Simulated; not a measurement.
**Amorphous Si₂₀O₃₂C₆H₁₆**

The cell was made by melting and quenching with the CHGNet potential and then relaxed with DFT. O atoms were pushed apart under 1.9 Å during the dynamics, to hinder bonds among them. The hot cell started wider than the set density and was brought back towards it in steps. It is the lowest in DFT energy of 2 quenches. It is a model cell: composition and starting density were chosen by hand, and all elements were melted together. No dispersion term was used.

Methods: PBE, scalar-relativistic without spin-orbit coupling; r2SCAN, scalar-relativistic without spin-orbit coupling; HSE06, scalar-relativistic without spin-orbit coupling. Geometry, pressure, stress and energy are those of the PBE run. Its sampling: a 2×2×2 Γ-centred mesh; Fermi-Dirac width 0.02 eV; no spin polarisation. Other functionals are single points at the zone centre (r2SCAN at 500 eV; exact exchange cut at the cell's faces), free to take moments where seeds were set. At PBE the levels at both edges of the gap are localised (band-tail or defect states), and the nearest spread-out levels lie 3.1 eV apart at the zone centre.

```json
{
 "number_of_atoms_in_the_cell": "74",
 "Density (held, not predicted)": "1.80 g/cm³",
 "volume_per_atom": "14.48 Å³",
 "Pressure on a 2×2×2 Γ-centred mesh": "0.50 GPa",
 "Largest force and stress component on that mesh (the relaxation ran on the zone centre alone)": "0.03 eV/Å and 0.5 GPa",
 "Energy relative to alpha cristobalite + CH4 gas + 6H silicon carbide + silicon (lowest mix at this level among the phases computed, not always the ambient ones)": "355 meV/atom",
 "Gap between localised states on a 2×2×2 Γ-centred mesh (PBE)": "0.84 eV",
 "Gap between localised states at the zone centre (PBE)": "0.85 eV",
 "Gap between localised states at the zone centre (r2SCAN)": "1.08 eV",
 "Gap between localised states at the zone centre (HSE06)": "2.03 eV"
}
```

Neighbours within Si-Si 2.60 Å, Si-O 2.00 Å, Si-C 2.19 Å, Si-H 1.70 Å, O-O 1.58 Å, O-C 1.66 Å, O-H 1.20 Å, C-C 1.78 Å, C-H 1.32 Å, H-H 0.90 Å count as bonded. Two cations that share two anions don't count as bonded, nor two that share one unless they lie closer than Si-Si 2.38 Å, Si-C 2.00 Å, C-C 1.63 Å.

```json
{
  "Mean coordination of Si": "3.75 (2 with 2, 1 with 3, 17 with 4)",
  "Mean coordination of O": "2.00 (1 with 1, 30 with 2, 1 with 3)",
  "Mean coordination of C": "3.50 (3 with 3, 3 with 4)",
  "Mean coordination of H": "1.00 (16 with 1)",
  "Mean Si-O bond": "1.659 Å (spread 0.048 Å, 58 counted)",
  "Mean Si-C bond": "1.905 Å (spread 0.046 Å, 9 counted)"
}
```

Its density started from a set value of 1.80 g/cm³. The quench (nominally 420 K/ps over its main leg) was far faster than any real one, so the model tends to hold more defects than a real film. A cell of this size samples the disorder only roughly. The volume was held where the preparation left it and the shape relaxed, at a PBE pressure of 0.5 GPa. Stress components on the final sampling reach 0.5 GPa.
